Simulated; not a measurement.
The parent structure is Al3Ni2 (space group P-3m1, No. 164; a = 4.003 Å, c = 4.859 Å; non-magnetic; a cell from a computed database, its experimental status unchecked). Axes: x lies along a and z along c of the hexagonal cell.

The values are results of PBEsol (PAW; 420 eV plane waves; scalar-relativistic without spin-orbit coupling), not measurements.

Base values:

```
Property                        Result
-----------------------------  -------
Pressure                       0.0 GPa
Shortest interatomic distance  2.417 Å
```

Now apply this change: strain tensor (xx, yy, zz, yz, xz, xy) = (−0.59, −0.44, −0.98, −1.17, +0.92, −0.18) %; the atoms relax in the strained cell.

**Question.** Predict the new pressure.

**Answer.** The pressure (mean of the normal stresses, compression positive) goes from zero to 3.1 GPa.

**Question.** What happens to the energy relative to the base?

**Answer.** The energy goes up by 6.4 meV/atom.

**Question.** What does the calculation give for the shortest interatomic distance after the change?

**Answer.** The shortest interatomic distance drops by 0.0228 Å to 2.395 Å.

Without a gap, meshes like the base's 13×13×10 leave anisotropic stresses uncertain by several tenths of a GPa, and small strain energies with them. Stability against distortions was not tested. Starting moments died away, wholly or in part, for the base; another magnetic solution may exist. All final runs are without spin polarisation.
